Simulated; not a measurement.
A computed series for HgF2: response to strain

The parent structure is HgF2 in the fluorite structure (space group Fm-3m, No. 225; a = 5.539 Å). Axes: x, y, z lie along the cube axes.

Strains are applied to the cell and any free atomic positions relax.

The values are results of PBEsol, no SOC, not measurements.

Notes on the quantities. energy relative to the base: free energy F.

| uniaxial strain ε_zz (%) | energy relative to the base (meV/atom) |
|---|---|
| -3 | 6.4 |
| -2.5 | 4.4 |
| -2 | ? |
| -1.5 | 1.6 |
| -1 | 0.7 |
| -0.5 | 0.2 |
| 0 | 0.0 |

Q: Fit ΔE = Aε² + Bε³ (ε in %) to the rows shown and predict the withheld row.

A: Least squares on the printed values gives A = 0.697 and B = -0.0043 meV/atom (largest residual 0.0 meV/atom); this predicts 2.8 meV/atom, and the run gives 2.8 meV/atom, in agreement.

No phonon test of stability was made.
